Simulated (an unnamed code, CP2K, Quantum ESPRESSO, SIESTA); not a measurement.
## Code comparison for CuPdO2 (P1, 4 atoms in the cell)

Self-consistent single point, at a second geometry (atoms moved at random). First geometry:

```
CELL_PARAMETERS angstrom
      2.93688     0.00000     0.00000
      0.00000     3.01990     0.00000
      0.00000     0.00000     5.26509
ATOMIC_POSITIONS crystal
  Cu 0.50000 0.50000 0.50000
  Pd 0.00000 0.00000 0.00000
  O  0.00000 0.50000 0.74049
  O  0.00000 0.50000 0.25951
```

Second geometry:
```xyz
4
Lattice="2.9369 0.0000 0.0000 0.0000 3.0199 0.0000 0.0000 0.0000 5.2651" Properties=species:S:1:pos:R:3 pbc="T T T"
Cu     1.4958     1.5397     2.6257
Pd    -0.0597    -0.0205    -0.0274
O      0.0042     1.4960     3.9316
O      0.0281     1.5147     1.3676
```

Shared settings, as the unnamed code writes them: kpoints.mp_grid.grid = 11 11 6; scf.occupations.method = gaussian; scf.occupations.width = 0.0037 Ry. Potentials and cutoffs stand in the table.

```
code                                                                                                                                 model  ΔF from the first geometry (meV/atom)  pressure (GPa)  largest force (eV/Å)       cutoff
----------------  ------------------------------------------------------------------------------------------------------------------------  -------------------------------------  --------------  --------------------  -----------
unnamed                                                                                                LDA (PW92), PAW files made with PBE                                   13.3           -8.88                 1.113      default
Quantum ESPRESSO                                                                       LDA (PZ), GBRV 1.5 ultrasoft (LDA) pseudopotentials                                   14.2           -7.30                 1.135        50 Ry
SIESTA            LDA PW92, numerical atomic orbitals DZP, PseudoDojo LDA standard norm-conserving potentials (rewritten from UPF to PSML)                                   13.8           -7.46                 1.169  grid 350 Ry
CP2K                                                  LDA (Pade form), GPW, DZVP-MOLOPT-SR-GTH basis, GTH-PADE potentials (GTH_POTENTIALS)                                   12.3           -7.57                 1.146  grid 600 Ry
```

Size of the force on each atom (eV/Å): Sizes of forces hide their directions.

```
code                Cu1    Pd2     O3     O4
----------------  -----  -----  -----  -----
unnamed           0.215  1.113  0.719  0.463
Quantum ESPRESSO  0.222  1.135  0.841  0.414
SIESTA            0.205  1.169  0.829  0.450
CP2K              0.223  1.146  0.593  0.598
```

On the unnamed code's run: spin polarisation is off; with an odd number of electrons in the cell that forces a metal, and a magnetic state may lie lower.

The spread over the programs that give each value: ΔF from the first geometry within 1.9 meV/atom; pressure within 1.58 GPa; largest force within 0.056 eV/Å.

SIESTA and CP2K use small atom-centred bases, whose incompleteness enters pressures, forces and empty levels differently from a plane-wave cutoff. The unnamed code's pressure is given at a fixed set of plane waves, as the other plane-wave codes print theirs; with its correction for the finite basis it is -8.38 GPa (the shift of 0.50 GPa shows how far the cutoff is from converged). The same LDA comes in different parametrisations, which differ slightly. In the force vectors, SIESTA (by 0.099) and CP2K (by 0.230) lie more than 0.08 eV/Å from the median of the plane-wave programs.

The starting cell comes from a database of computed structures (which also holds hypothetical and non-ambient phases and stackings), without a prior relaxation at this level. For this run, on top of that: atoms moved at random.

Keys are those of the unnamed code.
